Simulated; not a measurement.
# Response to strain in MoTe2

The parent structure is MoTe2 (space group P6_3/mmc, No. 194; a = 3.4340 Å, c = 13.3294 Å; layered, stacked along the Cartesian z axis).

Strains are applied to the cell and any free atomic positions relax.

Calculations: plane-wave PAW DFT at the PBEsol-D3(BJ) level (unnamed code 420 eV), no spin-orbit coupling.

Notes on the quantities. pressure: mean of the normal stresses, compression positive.

| isotropic strain (%) | pressure (GPa) |
|---|---|
| 0 | 0.0 |
| 0.6 | -1.1 |
| 1.2 | ? |
| 1.8 | -3.0 |
| 2.4 | -3.7 |
| 3 | -4.5 |

Problem. Fit P = P₀ − Bδ + Cδ² with δ = (1 + ε)³ − 1 to the rows shown and predict the withheld row.

Solution. Least squares on the printed values gives P₀ = 0.0 GPa, B = 61.9 GPa (at held cell shape), C = 149 GPa (largest residual 0.1 GPa); this predicts -2.1 GPa, and the run gives -2.1 GPa, in agreement.

No phonon test of stability was made.
